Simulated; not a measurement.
Consider Mg2Ge in the anti-fluorite structure (space group Fm-3m, No. 225; a = 6.421 Å).

Modification: a hydrostatic pressure of 1.5 GPa.

Levels (PAW): PBE (420 eV, no spin-orbit coupling); HSE06+SOC (420 eV, noncollinear with spin-orbit coupling).

The geometry is relaxed with PBE.

| Item | Result |
|---|---|
| PBE band gap | 0.14 eV |
| PBE valence-band top at Γ | 0.00, 0.00, 0.00 eV |

### Question
How does going to HSE06+SOC change the band gap and valence-band top at Γ?

### Answer
The band gap grows by 0.30 eV (0.14 eV → 0.44 eV); the valence-band top at Γ (three highest Kramers pairs, from the VBM) changes from 0.00, 0.00, 0.00 eV to 0.00, 0.00, -0.21 eV. The threefold valence maximum splits by Δso ≈ 0.21 eV.

Single points use the geometry relaxed with PBE. The hybrid gap comes from the SCF mesh plus the semilocal run's edge points and a few special points and is an upper bound. Differences between runs with and without spin-orbit coupling are approximate. Load acts through the strain it causes; cell and atoms are relaxed under it. No phonon test of stability was made. The zero or small gap of Mg2Ge can change with the level of theory.
